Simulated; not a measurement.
Surface energy of the (120) surface of alpha gallium in its 1x1 cell, outermost plane spacing 1.11 Å in the ideal cut, worked from total energies, which count from the potentials' own zero.

The numbers are results of PBE (plane waves to 420 eV, PAW), not measurements.

Slab: 32 atoms, 11.5 Å thick at the start; k 8x4x1, smearing 0.1 eV, dipole-corrected; all atoms relaxed, the outermost moving by up to 2.4 Å, so that the faces are rebuilt and no longer the ideal cut; start symmetry kept, larger cells not searched; no spin, no spin-orbit, no U.

| quantity | value |
|---|---|
| slab, Ga32 | -121052.8268 eV |
| bulk cell, Ga4, on the slab's in-plane mesh | -15132.0819 eV |
| area of one face | 54.965 Å² |

### Question
What surface energy follows, as the mean over the slab's two faces?

### Answer
the slab holds N = 8 bulk cells, so E(slab) − N·E(bulk) = 3.828 eV. Divided by 2A = 109.93 Å² this is 34.8 meV/Å², and with 1 eV/Å² = 16.02 J/m², γ = 0.56 J/m².
